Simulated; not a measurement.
A 46-atom cell of Ti vacancy + Si vacancy in TiSi2 (Fddd), charge 0, off equilibrium (a step of a relaxation). Level of theory: PBE, PAW (plane waves to 420 eV). 4×5×4 shifted k-points, no spin polarisation. The relaxation began from host sites. No random moves were made. The vacancy pair leaves no symmetry (P1), so none constrains the relaxation.

```
46
Lattice="9.610 0.000 0.000 0.000 8.265 0.000 0.000 0.000 8.567" Properties=species:S:1:pos:R:3 pbc="T T T"
Ti    -0.001     4.133     0.000
Ti     1.210     2.101     6.420
Ti     1.209     6.188     2.140
Ti     2.352     0.036    -0.007
Ti     2.395     4.086     4.275
Ti     3.616     2.052     2.146
Ti     3.567     6.223     6.427
Si     0.007     1.345    -0.026
Si    -0.001     2.779     4.271
Si     0.003     5.468     4.293
Si     0.013     6.963     0.025
Si     1.195     3.344     2.131
Si     1.205     4.865     6.421
Si     1.135     7.587     6.370
Si     2.415     1.336     4.302
Si     2.396     2.752     0.013
Si     2.394     5.487     0.004
Si     2.401     6.918     4.291
Si     3.593     0.712     6.427
Si     3.610     3.399     6.424
Si     3.600     4.854     2.148
Si     3.537     7.594     2.145
Ti     4.822    -0.001     4.286
Ti     4.806     4.121     0.002
Ti     6.046     2.040     6.402
Ti     6.008     6.245     2.171
Ti     7.226     0.001    -0.011
Ti     7.199     4.127     4.284
Ti     8.415     2.079     2.109
Ti     8.408     6.175     6.468
Si     4.812     1.341    -0.010
Si     4.814     2.773     4.282
Si     4.795     5.481     4.299
Si     4.781     6.934     0.016
Si     6.013     0.715     2.129
Si     6.012     3.414     2.141
Si     6.005     4.852     6.429
Si     6.007     7.546     6.437
Si     7.228     1.346     4.256
Si     7.217     2.772    -0.014
Si     7.197     5.494     0.023
Si     7.212     6.910     4.312
Si     8.476     0.681     6.369
Si     8.416     3.394     6.412
Si     8.412     4.868     2.150
Si     8.433     7.571     2.190
```

### Question
Which atoms (counted from 1) feel the largest forces, and how much energy is released by the end of this relaxation?

### Answer

| atom | Fx | Fy | Fz | size (eV/Å) |
|---|---|---|---|---|
| Ti4 | 0.27 | -0.16 | 0.12 | 0.34 |
| Si14 | -0.12 | 0.07 | -0.20 | 0.25 |
| Si43 | 0.17 | -0.12 | -0.08 | 0.22 |
Relaxation lowers the energy by 0.058 eV.
